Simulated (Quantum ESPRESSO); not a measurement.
A self-consistent single point of NaI (Fm-3m, 2 atoms in the cell) with Quantum ESPRESSO

Method: revPBE, SSSP 1.1.2 efficiency (PBE) pseudopotentials (plane waves; Quantum ESPRESSO).

Input as run:

```fortran
&CONTROL
 calculation = 'scf'
 prefix = 'pwscf'
 outdir = './tmp/'
 pseudo_dir = './'
 tprnfor = .true.
 tstress = .true.
/
&SYSTEM
 ibrav = 2
 A = 6.5692740000
 nat = 2
 ntyp = 2
 ecutwfc = 40
 ecutrho = 320
 occupations = 'smearing'
 smearing = 'fermi-dirac'
 degauss = 0.000734986
 input_dft = 'revpbe'
/
&ELECTRONS
 conv_thr = 1e-10
/
ATOMIC_SPECIES
Na    22.9898  na_pbe_v1.5.uspp.F.UPF
I    126.9045  I.pbe-n-kjpaw_psl.0.2.UPF
ATOMIC_POSITIONS {crystal}
Na    0.0000000000    0.0000000000    0.0000000000
I     0.5000000000    0.5000000000    0.5000000000
K_POINTS {automatic}
9 9 9  0 0 0
```

Log, with long lists cut:

```
     G-vector sticks info
     --------------------
     sticks:   dense  smooth     PW     G-vecs:    dense   smooth      PW
     Sum        1687     847    253                45911    16361    2733

     bravais-lattice index     =            2
     lattice parameter (alat)  =      12.4141  a.u.
     unit-cell volume          =     478.2872 (a.u.)^3
     number of atoms/cell      =            2
     number of atomic types    =            2
     number of electrons       =        16.00
     number of Kohn-Sham states=           12
     kinetic-energy cutoff     =      40.0000  Ry
     charge density cutoff     =     320.0000  Ry
     scf convergence threshold =      1.0E-10
     mixing beta               =       0.7000
     number of iterations used =            8  plain     mixing
     Exchange-correlation= REVPBE
                           (   1   4   4   4   0   0   0)

     crystal axes: (cart. coord. in units of alat)
               a(1) = (  -0.500000   0.000000   0.500000 )
               a(2) = (   0.000000   0.500000   0.500000 )
               a(3) = (  -0.500000   0.500000   0.000000 )

     reciprocal axes: (cart. coord. in units 2 pi/alat)
               b(1) = ( -1.000000 -1.000000  1.000000 )
               b(2) = (  1.000000  1.000000  1.000000 )
               b(3) = ( -1.000000  1.000000 -1.000000 )

     ./na_pbe_v1.5.uspp.F.UPF
     Pseudo is Ultrasoft, Zval =  9.0
     Using radial grid of  819 points,  5 beta functions with:
     Q(r) pseudized with  8 coefficients,  rinner =    1.250   1.250   1.250
                                                       1.250   1.250

     ./I.pbe-n-kjpaw_psl.0.2.UPF
     Pseudo is Projector augmented-wave + core cor, Zval =  7.0
     Shape of augmentation charge: PSQ
     Using radial grid of 1247 points,  4 beta functions with:
     Q(r) pseudized with 0 coefficients

     atomic species   valence    mass     pseudopotential
     Na                9.00    22.98980     Na( 1.00)
     I                 7.00   126.90450     I ( 1.00)

     48 Sym. Ops., with inversion, found

   Cartesian axes

     site n.     atom                  positions (alat units)
         1        Na     tau(   1) = (   0.0000000   0.0000000   0.0000000  )
         2        I      tau(   2) = (  -0.5000000   0.5000000   0.5000000  )

     number of k points=    35  Fermi-Dirac smearing, width (Ry)=  0.0007
                       cart. coord. in units 2pi/alat
        k(    1) = (   0.0000000   0.0000000   0.0000000), wk =   0.0027435
        k(    2) = (  -0.1111111   0.1111111  -0.1111111), wk =   0.0219479
        k(    3) = (  -0.2222222   0.2222222  -0.2222222), wk =   0.0219479
   [... 32 lines left out ...]

     Dense  grid:    45911 G-vectors     FFT dimensions: (  50,  50,  50)

     Smooth grid:    16361 G-vectors     FFT dimensions: (  36,  36,  36)

     Initial potential from superposition of free atoms

     starting charge      15.9936, renormalised to      16.0000

     Self-consistent Calculation

     iteration #  1     ecut=    40.00 Ry     beta= 0.70
     Davidson diagonalization with overlap
     ethr =  1.00E-02,  avg # of iterations =  6.1

     Threshold (ethr) on eigenvalues was too large:
     Diagonalizing with lowered threshold

     Davidson diagonalization with overlap
     ethr =  1.51E-04,  avg # of iterations =  3.9

     total energy              =    -474.98606989 Ry
     estimated scf accuracy    <       0.02358113 Ry

     iteration #  2     ecut=    40.00 Ry     beta= 0.70
     Davidson diagonalization with overlap
     ethr =  1.47E-04,  avg # of iterations =  2.0

     total energy              =    -474.99095312 Ry
     estimated scf accuracy    <       0.00205408 Ry

     iteration #  3     ecut=    40.00 Ry     beta= 0.70
     Davidson diagonalization with overlap
     ethr =  1.28E-05,  avg # of iterations =  3.0

     total energy              =    -474.99144463 Ry
     estimated scf accuracy    <       0.00012964 Ry

   [... 3 blocks of this kind left out ...]

     iteration #  7     ecut=    40.00 Ry     beta= 0.70
     Davidson diagonalization with overlap
     ethr =  4.15E-10,  avg # of iterations =  2.0

     total energy              =    -474.99147722 Ry
     estimated scf accuracy    <          2.2E-09 Ry

     iteration #  8     ecut=    40.00 Ry     beta= 0.70
     Davidson diagonalization with overlap
     ethr =  1.37E-11,  avg # of iterations =  4.0

     End of self-consistent calculation

          k = 0.0000 0.0000 0.0000 (  2085 PWs)   bands (ev):

   -49.1851 -21.0796 -21.0796 -21.0796  -9.4031   1.4695   1.4695   1.4695
     5.2247   9.4556   9.4556   9.4556

          k =-0.1111 0.1111-0.1111 (  2043 PWs)   bands (ev):

   -49.1851 -21.0800 -21.0796 -21.0796  -9.3735   1.1368   1.4377   1.4377
     5.6184   9.1739   9.5803   9.5803

   [... 33 blocks of this kind left out ...]

     the Fermi energy is     4.9214 ev

!    total energy              =    -474.99147722 Ry
     estimated scf accuracy    <          8.3E-11 Ry
     smearing contrib. (-TS)   =      -0.00000000 Ry
     internal energy E=F+TS    =    -474.99147722 Ry

     The total energy is F=E-TS. E is the sum of the following terms:
     one-electron contribution =     -86.28986955 Ry
     hartree contribution      =      47.61686494 Ry
     xc contribution           =     -56.29754355 Ry
     ewald contribution        =     -59.07288630 Ry
     one-center paw contrib.   =    -320.94804276 Ry

     convergence has been achieved in   8 iterations

     Forces acting on atoms (cartesian axes, Ry/au):

     atom    1 type  1   force =     0.00000000    0.00000000   -0.00000000
     atom    2 type  2   force =    -0.00000000   -0.00000000    0.00000000

     Total force =     0.000000     Total SCF correction =     0.000000

          total   stress  (Ry/bohr**3)                   (kbar)     P=        7.34
   0.00004987   0.00000000   0.00000000            7.34        0.00        0.00
   0.00000000   0.00004987  -0.00000000            0.00        7.34       -0.00
   0.00000000  -0.00000000   0.00004987            0.00       -0.00        7.34

   JOB DONE.
```

The run converged in 8 iterations.

The starting cell comes from a database of computed structures (which also holds hypothetical and non-ambient phases and stackings), without a prior relaxation at this level. Its lattice was rescaled by a random factor within 2.5 % of one.
